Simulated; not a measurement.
**Habitual settings against a tight run: Mg2NF (I4_1/amd, 8 atoms in the cell)**

Self-consistent single point.

```yaml
crystal:
  lattice:
    - [-2.08521, 2.08521, 5.02534]
    - [2.08521, -2.08521, 5.02534]
    - [2.08521, 2.08521, -5.02534]
  atoms:
    - { symbol: Mg, position: [0.21236, 0.21236, 0.00000] }
    - { symbol: Mg, position: [0.96236, 0.46236, 0.50000] }
    - { symbol: Mg, position: [0.53764, 0.03764, 0.50000] }
    - { symbol: Mg, position: [0.78764, 0.78764, 0.00000] }
    - { symbol: N, position: [0.00000, 0.00000, 0.00000] }
    - { symbol: N, position: [0.75000, 0.25000, 0.50000] }
    - { symbol: F, position: [0.50000, 0.50000, 0.00000] }
    - { symbol: F, position: [0.25000, 0.75000, 0.50000] }
```

Method of the run: LDA (PW92), PAW files made with PBE (plane waves).

Base settings: basis.ecutwfc = 420 eV; kpoints.mp_grid.grid = 8 8 8; hamiltonian.xc = lda; hamiltonian.pseudopotentials = {kind: paw} (the program's default PAW files); scf.occupations.method = gaussian; scf.occupations.width = 0.01 eV.

Tight run (finer mesh or higher cutoff; not a proven limit): basis.ecutwfc: 420 eV → 590 eV; kpoints.mp_grid.grid: 8 8 8 → 11 11 11; scf.convergence.dr2_threshold: default (1e-07 eV) → 1e-09 eV. It gave top of the valence band (on the code's own zero) 7.32 eV; gap on the k-point mesh 2.23 eV; pressure -3.76 GPa; largest force (vector length) 0.008 eV/Å.

Quick runs, as changes from the base:
- A: the base itself
- B: basis.ecutwfc: 420 eV → 250 eV; kpoints.mp_grid.grid: 8 8 8 → 1 1 1; scf.convergence.dr2_threshold: default (1e-07 eV) → 0.001 eV
- C: basis.ecutwfc: 420 eV → 295 eV; kpoints.mp_grid.grid: 8 8 8 → 4 4 4; scf.occupations.width: 0.01 eV → 0.272 eV; kpoints.mp_grid.shift: default → 0.5 0.5 0.5; scf.convergence.dr2_threshold: default (1e-07 eV) → 0.0001 eV
- D: basis.ecutwfc: 420 eV → 250 eV; kpoints.mp_grid.grid: 8 8 8 → 3 3 3; scf.occupations.method: gaussian → cold; scf.occupations.width: 0.01 eV → 0.2 eV; scf.convergence.dr2_threshold: default (1e-07 eV) → 0.0001 eV
- E: basis.ecutwfc: 420 eV → 335 eV; kpoints.mp_grid.grid: 8 8 8 → 6 6 6; scf.occupations.method: gaussian → fermi_dirac; scf.occupations.width: 0.01 eV → 0.5 eV
- F: basis.ecutwfc: 420 eV → 210 eV; kpoints.mp_grid.grid: 8 8 8 → 4 4 4
- G: kpoints.mp_grid.grid: 8 8 8 → 3 3 3; hamiltonian.xc: lda → b3lyp [B3LYP]
- H: kpoints.mp_grid.grid: 8 8 8 → 3 3 3; hamiltonian.xc: lda → hse06 [HSE06]

Energies are extrapolated to zero smearing width, which holds to low order in the width alone.

Dashes: energy of G, H, another energy zero; count of G, H, another kind of functional, whose work the count does not hold.

Gaps are read on each run's own mesh, which may miss the band edges.

† marks runs with another functional, U, potentials or spin treatment: their distance from the tight run is not a convergence error alone.

The count of work is k-points × plane waves × bands × iterations; it is no time. 

Pressures in the table are the program's without its Pulay estimate, at a fixed set of plane waves; the tight run's value above holds the estimate.

The starting cell comes from a database of computed structures (which also holds hypothetical and non-ambient phases and stackings), without a prior relaxation at this level. Its lattice was rescaled by a random factor within 2.5 % of one. In the base run, with a pressure of about -4 GPa the cell is away from its equilibrium volume at this level.

```
run  energy less tight (meV/atom)  pressure less tight (GPa)  largest miss in a force vector (eV/Å)  gap on the mesh less tight (eV)  count of work / tight
---  ----------------------------  -------------------------  -------------------------------------  -------------------------------  ---------------------
A                             2.2                      -0.40                                  0.000                            0.020                   0.25
B                          1418.9                     -62.09                                  0.495                           -0.327                 0.0017
C                           228.2                     -20.70                                  0.013                            0.324                  0.022
D                           921.7                     -65.90                                  0.033                            0.003                 0.0091
E                            66.8                      -6.46                                  0.024                            0.016                   0.10
F                          2924.0                    -175.11                                  0.047                           -0.308                  0.019
G†                              –                       5.46                                  0.065                            1.910                      –
H†                              –                       3.82                                  0.011                            1.452                      –
```

Among the runs at the tight run's level, the energy misses run from 2.2 to 2924.0 meV/atom.

Keys are those of the program.
